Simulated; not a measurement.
# SiS2 (Ibam, No. 72)

Method: r²SCAN (plane waves, PAW).

Settings: plane-wave cutoff 560 eV, 8×8×8 k mesh, Fermi–Dirac smearing 0.01 eV, scalar-relativistic PAW data made under PBE.

Cell: relaxed at this level.

```json
{
  "band_gap": "3.31 eV (on the SCF k mesh)",
  "Γ–Γ gap": "4.50 eV"
}
```

Note: the volume lies 8 % above that of the published cell.

The computed numbers hold no vibrational or temperature effects.
